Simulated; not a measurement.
CsPbCl3: response to strain

Consider CsPbCl$_{3}$ in the cubic perovskite structure (space group Pm-3m, No. 221; a = 5.619 Å).

Strains are applied to the cell and any free atomic positions relax.

Calculations: DFT with PBEsol, PAW potentials and a 420 eV plane-wave cutoff, without spin-orbit coupling.

Notes on the quantities. energy relative to the base: free energy F.

| isotropic strain (%) | energy relative to the base (meV/atom) |
|---|---|
| 0 | 0.0 |
| 0.6 | 0.9 |
| 1.2 | ? |
| 1.8 | 7.6 |
| 2.4 | 13.1 |
| 3 | 20.1 |

Question: Fit ΔE = Aε² + Bε³ (ε in %) to the rows shown and predict the withheld row.

Answer: Least squares on the printed values gives A = 2.49 and B = -0.085 meV/atom (largest residual 0.0 meV/atom); this predicts 3.4 meV/atom, and the run gives 3.4 meV/atom, in agreement.

No phonon test of stability was made. Many cubic perovskites are stable only at high temperature; tilts and polar distortions were not tested. This is not the structure that CsPbCl3 has at room temperature and ambient pressure.
